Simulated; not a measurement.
Results of Hartree–Fock (plane waves, PAW) for L1₀ (CuAu-type) FePd.

The run printed, among other lines:

```
WARN output.stress: scf.exx.energy_threshold = 1e-6 eV is looser than the 2e-8 eV advised for a stress under a hybrid functional (1e-8 eV for each atom of the …
Crystal: 2 atoms, lattice volume = 35.564 Å³
Basis set: ecut = 460 eV, 813 PW (Γ), exchange–correlation on 48×48×54 points (8 copies of the dense FFT grid, shifted against one another)
Bands: 23, of which v1, the nominal top of the filled ones, is band 17 counted from 1 (16 counted from 0)
Symmetry: 16 space group operations
Space group: P4/mmm (ITA 123), of the structure as read, at distance tolerance 3.3e-5 Å
k-points: 105 of 800
Initial density: superposition of atomic densities (chi_scale 0.1, normalization cell)
Functional: x = pbe(κ = 0.804, μ = 0.2195149727645171), c = none, warm-up for x = 0 pbe(κ = 0.804, μ = 0.2195149727645171) + 1 exact, c = none
spin=Collinear: Kerker preconditioning applied to the charge; magnetization (m = ρ↑ − ρ↓) channel mixes plain (no charge-response kernel on spin).
SCF 1 converged in 23 iterations: F = -11353.994417 eV  dr2 = 1.28e-11
Crystal: 2 atoms, lattice volume = 35.564 Å³
Initial density: handed on by an earlier stage of this run
Functional: x = 0 pbe(κ = 0.804, μ = 0.2195149727645171) + 1 exact, c = none
spin=Collinear: Kerker preconditioning applied to the charge; magnetization (m = ρ↑ − ρ↓) channel mixes plain (no charge-response kernel on spin).
  ...
WARN: exact exchange (spin ↓): the state is drifting off the crystal's symmetry as the hybrid outer loop runs — at cycle 26 the symmetry operations of a …
Crystal: 2 atoms, lattice volume = 35.564 Å³
spin=Collinear: Kerker preconditioning applied to the charge; magnetization (m = ρ↑ − ρ↓) channel mixes plain (no charge-response kernel on spin).
SCF 28 converged in 8 iterations: F = -11362.759913 eV  dr2 = 2.49e-11
Crystal: 2 atoms, lattice volume = 35.564 Å³
SCF 29 converged in 6 iterations: F = -11362.768794 eV  dr2 = 8.49e-11
Crystal: 2 atoms, lattice volume = 35.564 Å³
SCF 30 converged in 6 iterations: F = -11362.778430 eV  dr2 = 3.22e-11
Crystal: 2 atoms, lattice volume = 35.564 Å³
Crystal: 2 atoms, lattice volume = 35.564 Å³
SCF 32 converged in 7 iterations: F = -11362.775714 eV  dr2 = 1.91e-12
Crystal: 2 atoms, lattice volume = 35.564 Å³
SCF 33 converged in 5 iterations: F = -11362.779416 eV  dr2 = 2.29e-11
Crystal: 2 atoms, lattice volume = 35.564 Å³
Crystal: 2 atoms, lattice volume = 35.564 Å³
Crystal: 2 atoms, lattice volume = 35.564 Å³
SCF 36 converged in 8 iterations: F = -11362.779439 eV  dr2 = 4.64e-12
Magnetization: 4.5025 μB (19.2513 up, 14.7487 down)
Free energy (F): -11362.779439 eV
Internal energy: -11362.779103 eV  (E = F + TS)
E sigma→0 (E₀):  -11362.779271 eV
Fermi energy:    16.057518 eV
--- Forces (eV/Å), atoms counted from 1 ---
  atom   1  Fe    -0.00000000     0.00000000     0.00000000
  atom   2  Pd     0.00000000    -0.00000000    -0.00000000
--- Stress (GPa, compression-positive) ---
       -5.453687      -0.000000      -0.000000
       -0.000000      -5.453687      -0.000000
       -0.000000      -0.000000     -12.218126
  P = ⅓ Tr σ = -7.7085 GPa (-77.085 kbar)
```

Problem. Write an input file that could have produced this run (the log leaves some choices open).

Solution. Several could match; the one computed here: 
Input:
```yaml
crystal:
  lattice:
    - [3.104131405, 0.0, 0.0]
    - [0.0, 3.104131405, 0.0]
    - [0.0, 0.0, 3.69091804]
  atoms:
    - { symbol: Fe, position: [0.0, 0.0, 0.0], spin: 3.0 }
    - { symbol: Pd, position: [0.5, 0.5, 0.5], spin: 0.0 }
basis:
  ecutwfc: 460
  ecutrho_ratio: 4
  xc_grid: 2
kpoints:
  mp_grid: { grid: [10, 10, 8] }
hamiltonian:
  xc: hf
  dispersion: none
  pseudopotentials: { kind: paw }
scf:
  occupations: { method: fermi_dirac, width: 0.05 }
  convergence: { dr2_threshold: 0.0000000002 }
output:
  forces: true
  stress: true
  eigenvalues: true
magnetization:
  spin_polarized: true
```

The PAW data were made under PBE.

Note: the cell is over a tenth larger than the published one: the level's own overestimate first of all, though another phase or state, or a fault of the published cell, is possible.

Cost on a shared machine: about 40 core-minutes (a rough figure).

The program is a code for electronic structure.
